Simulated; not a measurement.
The cell is built on a prototype and need not be the phase stable at ambient conditions.

By PBEsol, the system below comes out a metal.

Given:

```xyz
5
Lattice="3.7476 0.0000 0.0000 0.0000 3.7476 0.0000 0.0000 0.0000 3.7476" Properties=species:S:1:pos:R:3 pbc="T T T"
Ga     0.0000     0.0000     0.0000
N      1.8738     1.8738     1.8738
Ni     0.0000     1.8738     1.8738
Ni     1.8738     1.8738     0.0000
Ni     1.8738     0.0000     1.8738
```

Space group of this cell: Pm-3m, anti-perovskite. The cell was relaxed by PBE-D3(BJ); by PBEsol its mean pressure is -2.9 GPa.

Signs of the converged moments (0: under 0.4 μB), in the order of the atoms: 0 0 0 0 0.

The current flows along the normal of the first two printed cell vectors. No spin-orbit coupling; the value is a mean over 0.1 eV about the Fermi level. The run is spin-polarised; it started from parallel moments on Ni, which vanished, so the result is for a non-magnetic state. Other magnetic orders were not tried.

Question: Estimate the ballistic conductance per area that PBEsol returns for this system.

Answer: 0.40 × 10¹⁵ S/m² for both spins.
